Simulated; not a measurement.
Consider this model of amorphous Si₃₀N₄₀Cu.

```
CELL_PARAMETERS angstrom
      9.01596     0.05902     0.11083
      0.05902     9.13106     0.18966
      0.11083     0.18966     9.34451
ATOMIC_POSITIONS crystal
  Si 0.93917 0.01391 0.62853
  Si 0.63327 0.58394 0.10202
  Si 0.18046 0.01281 0.19355
  Si 0.47478 0.96811 0.05345
  Si 0.06907 0.97092 0.89614
  Si 0.08429 0.56511 0.99065
  Si 0.26528 0.30503 0.29922
  Si 0.70920 0.52198 0.52078
  Si 0.40362 0.98526 0.73532
  Si 0.64869 0.01152 0.52648
  Si 0.92117 0.23768 0.06057
  Si 0.03456 0.50884 0.24802
  Si 0.27964 0.68842 0.76945
  Si 0.67799 0.79650 0.29777
  Si 0.37906 0.48681 0.02152
  Si 0.97348 0.30180 0.47377
  Si 0.45633 0.74024 0.51599
  Si 0.10213 0.77796 0.44103
  Si 0.60480 0.54257 0.77416
  Si 0.48074 0.08614 0.27899
  Si 0.90431 0.02635 0.33527
  Si 0.82024 0.74504 0.97111
  Si 0.72061 0.29367 0.30310
  Si 0.30378 0.72593 0.20157
  Si 0.61008 0.28875 0.01768
  Si 0.45878 0.30038 0.55790
  Si 0.96207 0.67292 0.69205
  Si 0.72990 0.04754 0.85715
  Si 0.16999 0.49385 0.52183
  Si 0.17096 0.23060 0.73162
  N  0.77205 0.21356 0.93895
  N  0.97962 0.67744 0.88161
  N  0.35603 0.17153 0.67175
  N  0.79219 0.59105 0.66565
  N  0.65682 0.39813 0.16114
  N  0.95614 0.12031 0.47850
  N  0.33263 0.39728 0.45017
  N  0.29548 0.89692 0.10080
  N  0.86654 0.92367 0.92357
  N  0.13675 0.63928 0.15132
  N  0.04067 0.59717 0.41263
  N  0.75161 0.04368 0.67318
  N  0.75900 0.92386 0.40212
  N  0.48705 0.92309 0.57184
  N  0.25144 0.55418 0.90198
  N  0.84179 0.16933 0.22288
  N  0.99046 0.83871 0.58990
  N  0.97653 0.42593 0.07624
  N  0.67480 0.63865 0.92368
  N  0.29209 0.11375 0.30738
  N  0.54196 0.90991 0.22669
  N  0.44712 0.62562 0.12654
  N  0.60900 0.66262 0.42161
  N  0.29970 0.74978 0.39550
  N  0.08058 0.10097 0.04382
  N  0.45176 0.65926 0.69210
  N  0.24987 0.87918 0.80715
  N  0.57853 0.18259 0.41654
  N  0.58885 0.41133 0.62532
  N  0.07646 0.35140 0.61635
  N  0.05221 0.91226 0.29676
  N  0.51409 0.14571 0.10138
  N  0.15510 0.63064 0.64495
  N  0.51803 0.41485 0.90952
  N  0.04442 0.09035 0.75389
  N  0.08272 0.34130 0.32617
  N  0.76907 0.70754 0.15947
  N  0.30513 0.35921 0.13045
  N  0.81167 0.39888 0.41953
  N  0.54053 0.98217 0.87653
  Cu 0.22069 0.26076 0.96739
```

Methods: PBE, scalar-relativistic without spin-orbit coupling; r2SCAN, scalar-relativistic without spin-orbit coupling; HSE06, scalar-relativistic without spin-orbit coupling. Neutral PBE cell, which sets geometry, pressure and energy: sampling: a 2×2×2 Γ-centred mesh; Fermi-Dirac width 0.02 eV; collinear spin, started from a total moment of 1 μB. In the spin-polarised cell the level spacing at the Fermi energy can part levels of unlike spin. Exact exchange is cut at the faces of this 9 Å cell, which leaves hybrid gaps a finite-size error.

A CHGNet melt-quench gave the starting glass, which DFT then relaxed. N atoms were pushed apart under 1.9 Å during the dynamics, to hinder bonds among them. The hot cell started wider than the set density and was brought back towards it in steps. It is the lowest in DFT energy of 2 quenches. It is a model cell: composition and starting density were chosen by hand, and all elements were melted together. No dispersion term was used. Its density started from a set value of 3.04 and ended at 3.17 g/cm³. The quench (nominally 450 K/ps over its main leg) was far faster than any real one, so the model tends to hold more defects than a real film. Values belong to this one cell and scatter from quench to quench. Volume and shape were free in the relaxation.

Q: Give the pressure and the spacing of the highest filled and lowest empty levels.

A: 
```yaml
Pressure on a 2×2×2 Γ-centred mesh: 0.07 GPa
Largest force and stress component on that mesh (the relaxation ran on the zone centre alone): 0.15 eV/Å and 0.1 GPa
Level spacing at the Fermi energy on a 2×2×2 Γ-centred mesh (PBE): 0.43 eV
Level spacing at the Fermi energy at the zone centre (PBE): 0.51 eV
Level spacing at the Fermi energy at the zone centre (r2SCAN): 0.88 eV
Level spacing at the Fermi energy at the zone centre (HSE06): 1.84 eV
Distance between the nearest levels spread over more than a fifth of the atoms or a third of the atoms of their main element (six at least) (PBE, zone centre): 2.52 eV
net_moment: 1.00 μB
```

Q: At PBE and the zone centre, how localised are the states just below and above the Fermi level (participation number: the atoms over which a state spreads)?

A: The highest filled state is spread over 6.8 atoms' worth, largest on Cu71, with weights by element (charge in smoothed Voronoi cells) N 0.45, Cu 0.32, Si 0.23. The lowest empty state is spread over 5.9 atoms' worth, largest on Cu71, with weights by element (charge in smoothed Voronoi cells) N 0.40, Cu 0.35, Si 0.25.

At PBE the levels at both edges of the gap are localised (band-tail or defect states), and the nearest spread-out levels lie 2.5 eV apart at the zone centre.

Cut-offs for bonds: Si-Si 2.60 Å, Si-N 2.14 Å, Si-Cu 2.67 Å, N-N 1.70 Å, N-Cu 2.44 Å, Cu-Cu 2.90 Å. Two cations that share two anions don't count as bonded, nor two that share one unless they lie closer than Si-Si 2.38 Å, Si-Cu 2.60 Å, Cu-Cu 2.82 Å.

Added carriers, by PBE, scalar-relativistic without spin-orbit coupling on the zone centre alone. Charged cells keep the cell fixed and stand in a uniform background, with no image correction, at a width of 0.01 eV; both have an even number of electrons and were run without spin polarisation. Each starts from the undistorted neutral geometry alone. PBE's self-interaction favours spread-out carriers, so it can miss traps that a hybrid finds.

Q: What happens at PBE when the cell takes an extra electron and the atoms relax?

A: Relaxation lowers the charged cell by 0.34 eV. The largest moves are Si30 0.13 Å, N55 0.12 Å, N45 0.12 Å, Cu71 0.10 Å. No bond crosses its cut-off with a change of over 0.15 Å (metal-metal contacts aside). Made neutral again at that geometry, the cell lies +0.34 eV from the neutral start.

Q: What happens at PBE when the cell takes a hole and the atoms relax?

A: Relaxation lowers the charged cell by 0.31 eV. The largest moves are Si30 0.18 Å, N45 0.12 Å, N55 0.12 Å, Cu71 0.09 Å. No bond crosses its cut-off with a change of over 0.15 Å (metal-metal contacts aside). Made neutral again at that geometry, the cell lies +0.44 eV from the neutral start.
